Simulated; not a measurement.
Phonon-limited resistivity of InTe (Fm-3m) against temperature in μΩ·cm, PBEsol, DFPT electron-phonon coupling, linearised Boltzmann equation, harmonic crystal at a fixed cell.

| T | ρ |
|---|---|
| 50 K | 2.1 |
| 77 K | … |
| 100 K | … |
| 150 K | 9.1 |
| 200 K | 12.4 |
| 250 K | … |
| 273 K | 17.1 |
| 300 K | 18.8 |

Task: Some entries are withheld; supply them.

Result: 
- 77 K, ρ: 4.1
- 100 K, ρ: 5.7
- 250 K, ρ: 15.6

A metal at this level (no band gap). Only scattering by harmonic phonons is included (no impurities, grain boundaries, electron-electron scattering or thermal expansion). Spin-orbit coupling is left out. Halving the electron mesh (24x24x24) moves the resistivity by up to 4 %. Smearing 0.20 eV; phonons on a 4x4x4 q mesh, which this run doesn't test and which matters most at low temperature.

Formula and space group known from diffraction (Crystallography Open Database): InTe (Fm-3m). This is the rocksalt form made under high pressure; at ambient pressure InTe is normally tetragonal and semiconducting.
